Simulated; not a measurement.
A structure of (MgO)7/(NbN)7 rock salt (110) superlattice on MgO (NbN held in this type, which need not be the stable form) off equilibrium:

```
CELL_PARAMETERS angstrom
      3.00776     0.00000     0.00000
      0.00000     4.25361     0.00000
      0.00000     0.00000    21.81228
ATOMIC_POSITIONS crystal
  Mg 0.00000 0.00000 0.00000
  O  0.00000 0.50000 0.00000
  Mg 0.50000 0.50000 0.06895
  O  0.50000 0.00000 0.06895
  Mg 0.00000 0.00000 0.13789
  O  0.00000 0.50000 0.13789
  Mg 0.50000 0.50000 0.20684
  O  0.50000 0.00000 0.20684
  Mg 0.00000 0.00000 0.27579
  O  0.00000 0.50000 0.27579
  Mg 0.50000 0.50000 0.34473
  O  0.50000 0.00000 0.34473
  Mg 0.00000 0.00000 0.41368
  O  0.00000 0.50000 0.41368
  Nb 0.50000 0.50000 0.48511
  N  0.50000 0.00000 0.48511
  Nb 0.00000 0.00000 0.55902
  N  0.00000 0.50000 0.55902
  Nb 0.50000 0.50000 0.63293
  N  0.50000 0.00000 0.63293
  Nb 0.00000 0.00000 0.70684
  N  0.00000 0.50000 0.70684
  Nb 0.50000 0.50000 0.78075
  N  0.50000 0.00000 0.78075
  Nb 0.00000 0.00000 0.85466
  N  0.00000 0.50000 0.85466
  Nb 0.50000 0.50000 0.92857
  N  0.50000 0.00000 0.92857
```

Computed with PBE (plane waves to 420 eV, PAW). Spin–orbit coupling is left out; the runs are not spin-polarised. Its k-point mesh 12×9×2, Fermi–Dirac width 0.05 eV.

Q: What forces act on the atoms (eV/Å, in the order given), and what is the pressure?

A: 
| atom | Fx | Fy | Fz |
|---|---|---|---|
| Mg1 | 0.000 | 0.000 | -0.296 |
| O2 | 0.000 | 0.000 | 2.103 |
| Mg3 | 0.000 | 0.000 | 0.188 |
| O4 | 0.000 | 0.000 | 0.191 |
| Mg5 | 0.000 | 0.000 | 0.001 |
| O6 | 0.000 | 0.000 | -0.040 |
| Mg7 | 0.000 | 0.000 | 0.000 |
| O8 | 0.000 | 0.000 | 0.000 |
| Mg9 | 0.000 | 0.000 | -0.001 |
| O10 | 0.000 | 0.000 | 0.040 |
| Mg11 | 0.000 | 0.000 | -0.188 |
| O12 | 0.000 | 0.000 | -0.191 |
| Mg13 | 0.000 | 0.000 | 0.296 |
| O14 | 0.000 | 0.000 | -2.103 |
| Nb15 | 0.000 | 0.000 | 3.800 |
| N16 | 0.000 | 0.000 | -1.818 |
| Nb17 | 0.000 | 0.000 | -0.611 |
| N18 | 0.000 | 0.000 | 0.256 |
| Nb19 | 0.000 | 0.000 | 0.695 |
| N20 | 0.000 | 0.000 | 0.080 |
| Nb21 | 0.000 | 0.000 | 0.000 |
| N22 | 0.000 | 0.000 | 0.000 |
| Nb23 | 0.000 | 0.000 | -0.695 |
| N24 | 0.000 | 0.000 | -0.080 |
| Nb25 | 0.000 | 0.000 | 0.611 |
| N26 | 0.000 | 0.000 | -0.256 |
| Nb27 | 0.000 | 0.000 | -3.800 |
| N28 | 0.000 | 0.000 | 1.818 |

Pressure: 9.55 GPa.
